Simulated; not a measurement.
# NbN, pressure series

Start from NbN in the rock salt structure (space group Fm-3m, No. 225; a = 4.4213 Å).

Cell and atoms are relaxed at each pressure.

Levels (PAW): PBE (420 eV, spin-orbit coupling left out); r2SCAN (500 eV, no SOC).

The base cell above is that of PBE; each level relaxes its own structures.

| case | shortest interatomic distance, PBE | shortest interatomic distance, r2SCAN |
|---|---|---|
| pressure −2 GPa | 2.215 Å | ___ |
| pressure −1 GPa | 2.213 Å | 2.208 Å |
| pressure 1.8 GPa | 2.206 Å | 2.202 Å |
| pressure 4.2 GPa | 2.201 Å | ___ |
| pressure 9 GPa | 2.190 Å | 2.186 Å |
| pressure 18 GPa | 2.172 Å | ___ |
| pressure 30 GPa | 2.151 Å | 2.149 Å |
| pressure 45 GPa | 2.128 Å | 2.126 Å |
| pressure 60 GPa | 2.108 Å | ___ |

Task: What belongs in the blanks?

Result: 
- pressure −2 GPa, shortest interatomic distance, r2SCAN: 2.210 Å
- pressure 4.2 GPa, shortest interatomic distance, r2SCAN: 2.196 Å
- pressure 18 GPa, shortest interatomic distance, r2SCAN: 2.169 Å
- pressure 60 GPa, shortest interatomic distance, r2SCAN: 2.107 Å

The two levels differ by at most about 0.005 Å. They put the cases in the same order.

Load acts through the strain it causes; cell and atoms are relaxed under it. Stability against distortions was not tested. No other phases were tried under pressure. The final runs are not spin-polarised.
